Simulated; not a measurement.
End structure of F on the (100) surface of silicon (p(2x2) alternately buckled dimers; a constructed slab, bottom: monofluoride dimers), one in a cell of 60 Å², started at the site 'over Si at depth 1.5 Å #2':

```yaml
crystal:
  lattice:
    - [7.73575, 0.00000, 0.00000]
    - [0.00000, 7.73575, 0.00000]
    - [0.00000, 0.00000, 30.50000]
  atoms:
    - { symbol: Si, position: [0.34226, 0.00000, 0.37232] }
    - { symbol: Si, position: [0.66082, 0.00000, 0.37206] }
    - { symbol: Si, position: [0.34084, 0.50000, 0.37222] }
    - { symbol: Si, position: [0.65934, 0.50000, 0.37210] }
    - { symbol: Si, position: [0.25000, 0.25000, 0.41095] }
    - { symbol: Si, position: [0.75000, 0.25000, 0.41095] }
    - { symbol: Si, position: [0.25000, 0.75000, 0.41095] }
    - { symbol: Si, position: [0.75000, 0.75000, 0.41095] }
    - { symbol: Si, position: [0.00000, 0.25000, 0.45579] }
    - { symbol: Si, position: [0.50000, 0.25000, 0.45579] }
    - { symbol: Si, position: [0.00000, 0.75000, 0.45579] }
    - { symbol: Si, position: [0.50000, 0.75000, 0.45579] }
    - { symbol: Si, position: [0.99772, 0.99996, 0.50089] }
    - { symbol: Si, position: [0.50222, 0.99992, 0.50083] }
    - { symbol: Si, position: [0.99599, 0.49992, 0.50023] }
    - { symbol: Si, position: [0.50536, 0.49994, 0.50065] }
    - { symbol: Si, position: [0.25072, 0.00001, 0.54435] }
    - { symbol: Si, position: [0.74847, 0.99988, 0.54729] }
    - { symbol: Si, position: [0.25067, 0.50018, 0.54194] }
    - { symbol: Si, position: [0.75092, 0.49987, 0.54800] }
    - { symbol: Si, position: [0.24552, 0.25520, 0.58660] }
    - { symbol: Si, position: [0.75224, 0.24829, 0.59342] }
    - { symbol: Si, position: [0.24565, 0.74502, 0.58667] }
    - { symbol: Si, position: [0.75183, 0.75136, 0.59340] }
    - { symbol: Si, position: [0.00987, 0.23982, 0.63596] }
    - { symbol: Si, position: [0.48978, 0.25485, 0.63433] }
    - { symbol: Si, position: [0.00962, 0.76001, 0.63585] }
    - { symbol: Si, position: [0.48984, 0.74494, 0.63449] }
    - { symbol: Si, position: [0.07552, 0.99980, 0.68253] }
    - { symbol: Si, position: [0.35814, 0.99988, 0.65655] }
    - { symbol: Si, position: [0.09173, 0.49998, 0.66738] }
    - { symbol: Si, position: [0.39691, 0.49982, 0.67370] }
    - { symbol: F, position: [0.27587, 0.00000, 0.32195] }
    - { symbol: F, position: [0.72419, 0.00000, 0.32143] }
    - { symbol: F, position: [0.27387, 0.50000, 0.32191] }
    - { symbol: F, position: [0.72280, 0.50000, 0.32147] }
    - { symbol: F, position: [0.46569, 0.49906, 0.72410] }
```

Model: 37-atom slab, 11.1 Å thick at the start with caps and adatoms under the adsorbate (thin: gaps and levels are the slab's own), 3x3x1 mesh, Fermi-Dirac 0.01 eV, dipole correction, single point; no symmetry held, on the structure that PBE left; spin-polarised, ending with about 1.0 μB a cell; orders that need a larger cell were not tried, no spin-orbit, no U, no dispersion correction. The program's check for a lower electronic state was not made. At the end it is bonded to Si. In PBE it is, or lies within 0.03 eV of, the lowest of the starts that converged; the order may differ at this level.

A negative adsorption energy means that the adsorbate is more stable on the surface than in its reference.

**Question.** Estimate the adsorption energy against ½ F2(g) at the same level that r2SCAN, at the PBE geometry and the start's symmetry returns for this input.

**Answer.** -4.73 eV

**Question.** What change of the step from the bottom to the top vacuum level, against the clean slab does r2SCAN, at the PBE geometry and the start's symmetry give?

**Answer.** 0.30 eV
